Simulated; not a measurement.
The parent structure is GaCuSe₂ in the chalcopyrite structure (space group I-42d, No. 122).

```
CELL_PARAMETERS angstrom
     -2.83594     2.83594     5.63126
      2.83594    -2.83594     5.63126
      2.83594     2.83594    -5.63126
ATOMIC_POSITIONS crystal
  Cu 0.75000 0.25000 0.50000
  Cu 0.00000 0.00000 0.00000
  Ga 0.25000 0.75000 0.50000
  Ga 0.50000 0.50000 0.00000
  Se 0.11880 0.12500 0.49380
  Se 0.63120 0.62500 0.50620
  Se 0.37500 0.88120 0.00620
  Se 0.87500 0.36880 0.99380
```

Cartesian axes are those of the cell as printed.

All numbers come from PBE, scalar-relativistic without spin-orbit coupling.

Strains are applied to the cell and any free atomic positions relax.

One change was made to it. Results:

The energy increases by 1.3 meV/atom; the shortest interatomic distance goes up by 0.004 Å, from 2.430 Å to 2.434 Å; the pressure (mean of the normal stresses, compression positive) goes from zero to -0.6 GPa.

Task: Which of these changes matches the shifts?
(A) uniaxial strain ε_xx = +5.25 %
(B) strain tensor (xx, yy, zz, yz, xz, xy) = (+0.16, +0.52, +0.41, +0.13, +0.38, +0.72) %
(C) isotropic strain +2.61 %

Result: B, strain tensor (xx, yy, zz, yz, xz, xy) = (+0.16, +0.52, +0.41, +0.13, +0.38, +0.72) %. For comparison, the energy relative to the base in the other runs: isotropic strain +2.61 % gives +24 meV/atom; uniaxial strain ε_xx = +5.25 % gives +16 meV/atom.

Whether these cells are dynamically stable was not tested. All final runs are without spin polarisation. Gaps under 0.05 eV, about the width of the smearing, are given as zero.
